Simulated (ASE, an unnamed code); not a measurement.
A thermal frame of NiAl (CsCl type), cell Al27Ni27, started from the crystal [in the CHGNet run: it stayed crystalline; mean temperature 307 K (target 300 K); density 5.83 g/cm³], from MD with the machine-learned potential CHGNet 0.3.0 in ASE at 300 K. Level of theory: LDA (plane waves, PAW; the unnamed code).

```yaml
plane_wave_cutoff: 420 eV
k-points: one point, (1/4, 1/4, 1/4)
Fermi-Dirac width: 0.086 eV
spin: not polarised; no spin-orbit coupling
```

A check of the k-sampling: on the last frame of the same run a denser mesh moved the PBE forces by 0.027 eV/Å rms, the static pressure by -0.19 GPa and the free energy by 4 meV/atom. CHGNet's forces on these frames are only 0.70 times the DFT ones, so the atoms are displaced more than DFT's own dynamics would at this temperature.

```
CELL_PARAMETERS angstrom
      8.70068     0.00000     0.00000
      0.00000     8.70068     0.00000
      0.00000     0.00000     8.70068
ATOMIC_POSITIONS crystal
  Al 0.18319 0.17856 0.15877
  Ni 0.03180 0.01652 0.98945
  Al 0.20549 0.20018 0.47931
  Ni 0.03579 0.01858 0.33041
  Al 0.19085 0.19108 0.83003
  Ni 0.03346 0.03337 0.66359
  Al 0.19309 0.53276 0.14289
  Ni 0.03195 0.36105 0.98934
  Al 0.19831 0.52170 0.49718
  Ni 0.04293 0.36158 0.31908
  Al 0.21302 0.53961 0.81839
  Ni 0.03468 0.36897 0.66562
  Al 0.20511 0.84761 0.17384
  Ni 0.03340 0.68933 0.98180
  Al 0.20273 0.86178 0.49777
  Ni 0.04203 0.70179 0.32479
  Al 0.19609 0.85512 0.81793
  Ni 0.03476 0.69388 0.65572
  Al 0.53916 0.19521 0.16206
  Ni 0.36055 0.02324 0.99850
  Al 0.52386 0.20031 0.48911
  Ni 0.35100 0.04336 0.31539
  Al 0.53512 0.18822 0.84471
  Ni 0.36251 0.01960 0.66468
  Al 0.51031 0.51621 0.16378
  Ni 0.35220 0.33952 0.98775
  Al 0.53184 0.50275 0.49055
  Ni 0.35521 0.35575 0.30942
  Al 0.52535 0.52910 0.84585
  Ni 0.36460 0.35811 0.68523
  Al 0.53340 0.85168 0.17453
  Ni 0.36114 0.71197 0.97380
  Al 0.52978 0.87639 0.49438
  Ni 0.37613 0.69523 0.34357
  Al 0.52243 0.88080 0.82825
  Ni 0.37102 0.68596 0.65647
  Al 0.85991 0.18804 0.15396
  Ni 0.70230 0.02967 0.00164
  Al 0.88403 0.20479 0.50917
  Ni 0.69795 0.04838 0.33137
  Al 0.86508 0.20328 0.85062
  Ni 0.70111 0.04633 0.64779
  Al 0.85691 0.55045 0.15444
  Ni 0.69019 0.35801 0.99841
  Al 0.87531 0.52048 0.49996
  Ni 0.72690 0.36302 0.32147
  Al 0.86445 0.53624 0.82688
  Ni 0.68645 0.36621 0.65859
  Al 0.85836 0.85852 0.15758
  Ni 0.69554 0.70127 0.99030
  Al 0.86584 0.85860 0.47940
  Ni 0.68658 0.68319 0.34062
  Al 0.86018 0.86092 0.83167
  Ni 0.69776 0.67824 0.65007
```

Give the forces on atoms 2, 10, 19, 23, 24, 30, 33, 34, 38, 39, 41, 43, 46, 48, 50, 53 (eV/Å), the static pressure (no kinetic part).


| atom | Fx Fy Fz |
|---|---|
| Ni2 | -0.066 -0.008 0.177 |
| Ni10 | -0.646 0.258 -0.135 |
| Al19 | -0.663 -0.073 0.132 |
| Al23 | -0.181 0.308 -1.060 |
| Ni24 | -0.136 0.912 -0.265 |
| Ni30 | 0.263 -0.234 -0.677 |
| Al33 | 0.336 -0.444 0.075 |
| Ni34 | -0.264 -0.497 0.001 |
| Ni38 | -0.316 -0.522 -0.098 |
| Al39 | -0.735 -0.318 -0.796 |
| Al41 | -0.151 -0.511 -1.615 |
| Al43 | 0.326 -1.125 0.365 |
| Ni46 | -0.531 -0.017 0.112 |
| Ni48 | 0.467 -0.456 0.607 |
| Ni50 | -0.489 0.029 -0.063 |
| Al53 | -0.082 0.189 -0.871 |
* **static pressure (no kinetic part)**: -8.97 GPa
